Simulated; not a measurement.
The reference is a 12-atom supercell of ZrB$_{2}$ (space group P6/mmm, No. 191; a = 3.171 Å, c = 3.541 Å) at its relaxed geometry.

Method: PBE, no spin-orbit coupling.

Base values:

| Quantity | Result |
|---|---|
| Pressure | 0.0 GPa |
| Mean distance from the defect site to its nearest host atoms | 1.83 Å |

Perturbation: a neutral Hg on a B site (arrangement B), atoms relaxed at fixed cell, starting from a slightly rattled geometry.

Task: Estimate the effect on the pressure, mean distance from the defect site to its nearest host atoms and largest displacement of a host atom from its site in the perfect cell.

Result: The pressure goes from zero to 39.9 GPa; the mean distance from the defect site to its nearest host atoms goes up by 0.225 Å, from 1.83 Å to 2.06 Å; the largest displacement of a host atom from its site in the perfect cell amounts to 0.22 Å.

In so small a cell the defect repeats every few ångströms: this is an ordered compound, not a dilute defect. The final runs are not spin-polarised. The defect cell is not spin-polarised.
